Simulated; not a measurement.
Where the default PAW files enter, the runs use the earlier of the program's two default sets.

Crystal: layered BN (P6_3/mmc, 4 atoms a cell, 9.6 Å³ an atom) in a hypothetical stacking with nitrogen directly over nitrogen, not the boron-over-nitrogen stacking of ordinary h-BN; planes in its conventional cell.

Method: r2SCAN (plane waves, PAW).

The gap is the functional's own. No spin-orbit coupling. Mid-gap values are interpolated on the energy grid.

| plane | area of the cell (Å²) | mid-gap κ (1/Å) | largest κ in the gap (1/Å) |
|---|---|---|---|
| (001) | 5.4 | 0.41 | 0.46 |
| (100) | 17.8 | ? | ? |

Q: The slowest decay depends on the direction. Supply the withheld values.

A: 
- (100), mid-gap κ (1/Å): 0.29
- (100), largest κ in the gap (1/Å): 0.32
